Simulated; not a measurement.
# TlBr, response to strain

Consider TlBr in the CsCl type structure (space group Pm-3m, No. 221).

```yaml
crystal:
  lattice:
    - [4.05322, 0.00000, 0.00000]
    - [0.00000, 4.05322, 0.00000]
    - [0.00000, 0.00000, 4.05322]
  atoms:
    - { symbol: Tl, position: [0.00000, 0.00000, 0.00000] }
    - { symbol: Br, position: [0.50000, 0.50000, 0.50000] }
```

Cartesian axes are those of the cell as printed.

Strains are applied to the cell and any free atomic positions relax.

Computed with PBE/PAW, no spin-orbit coupling.

Notes on the quantities. energy relative to the base: free energy F.

```tsv
variant	band gap	energy relative to the base	shortest interatomic distance
base	1.99 eV	0 meV/atom	3.510 Å
tensor shear ε_xy = +1.43 %	1.98 eV	[?]	3.477 Å
tensor shear ε_xy = +0.57 %	1.99 eV	+0.1 meV/atom	3.497 Å
tensor shear ε_xy = +0.29 %	1.99 eV	0.0 meV/atom	[?]
tensor shear ε_xy = +1.71 %	1.98 eV	+0.6 meV/atom	3.470 Å
tensor shear ε_xy = +2.00 %	1.98 eV	+0.9 meV/atom	3.464 Å
tensor shear ε_xy = +0.86 %	1.99 eV	+0.2 meV/atom	3.490 Å
tensor shear ε_xy = +1.14 %	1.99 eV	+0.3 meV/atom	3.484 Å
```

What belongs in the blanks?


- tensor shear ε_xy = +1.43 %, energy relative to the base: +0.4 meV/atom
- tensor shear ε_xy = +0.29 %, shortest interatomic distance: 3.503 Å

Spin-orbit coupling, missing from the scalar runs, can matter with Tl. Gaps are read on the SCF mesh and a high-symmetry path. No phonon test of stability was made.
